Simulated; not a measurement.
ScCl (space group R-3m, No. 166; ferromagnetic; layered, stacked along the Cartesian z axis)

Space group R-3m, hexagonal axes (No. 166); a = b = 3.459 Å, c = 26.536 Å, α = β = 90.00°, γ = 120.00°

```json
[
 {"atom": "Sc", "site": "6c", "symmetry": "3m", "x": "0.0000", "y": "0.0000", "z": "0.2140"},
 {"atom": "Cl", "site": "6c", "symmetry": "3m", "x": "0.0000", "y": "0.0000", "z": "0.3913"}
]
```
(The calculation used a cell of 4 atoms; values per cell refer to that cell.)

All numbers come from r2SCAN+rVV10/PAW, scalar-relativistic without spin-orbit coupling. k-mesh 16×16×16 (Γ-centred); smearing 0.05 eV (Fermi–Dirac).

The volume per atom comes out as 22.92 Å³, the density is 2.91 g/cm³ and the band gap comes out as zero. The magnetic state is ferromagnetic and the total energy is -1613.072 eV/atom (σ→0; compares only within this code and set-up).

The magnetic state is the one reached from the starting moments; the real material's order can differ, and small cells can't hold many antiferromagnetic ones. No phonon test of stability was made.
